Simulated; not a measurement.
**A computed series for EuO: response to strain**

Take EuO in the rock salt structure (space group Fm-3m, No. 225; a = 4.965 Å; ferromagnetic; relaxed with 0.1 eV smearing) as the base. Axes: x, y, z lie along the cube axes.

Strains are applied to the cell and any free atomic positions relax; under biaxial strain the out-of-plane vector relaxes too.

Level of theory: PBEsol, without spin-orbit coupling.

Notes on the quantities. energy relative to the base: free energy F.

| variant | largest site moment | energy relative to the base | shortest interatomic distance |
|---|---|---|---|
| base | 6.50 μB | 0 meV/atom | 248.3 pm |
| biaxial strain −4.00 %, plane normal [001], relaxed out of plane | 6.41 μB | ___ | 238.3 pm |
| biaxial strain +0.83 %, plane normal [001], relaxed out of plane | 6.50 μB | +1.7 meV/atom | 247.5 pm |
| biaxial strain +1.85 %, plane normal [001], relaxed out of plane | 6.50 μB | +8.2 meV/atom | ___ |
| isotropic strain +1.01 % | 6.52 μB | +4.7 meV/atom | 250.8 pm |
| isotropic strain +3.94 % | 6.60 μB | +65 meV/atom | 258.0 pm |
| uniaxial strain ε_xx = −4.92 % | 6.41 μB | +35 meV/atom | 236.0 pm |
| uniaxial strain ε_zz = +4.54 % | 6.52 μB | +20 meV/atom | 248.3 pm |
| tensor shear ε_xy = +1.33 % | 6.50 μB | +2.0 meV/atom | 248.3 pm |
| tensor shear ε_xy = −2.93 % | 6.50 μB | +9.8 meV/atom | 248.3 pm |

Some entries are withheld; estimate them.


- biaxial strain −4.00 %, plane normal [001], relaxed out of plane, energy relative to the base: +49 meV/atom
- biaxial strain +1.85 %, plane normal [001], relaxed out of plane, shortest interatomic distance: 246.5 pm

Only ferromagnetic order was run, which is also the order of real EuO at low temperature. The state of the 4f shell was not checked for lower solutions. Stability against distortions was not tested. No Hubbard U is applied, and the base comes out as a metal, whereas real EuO is a semiconductor.
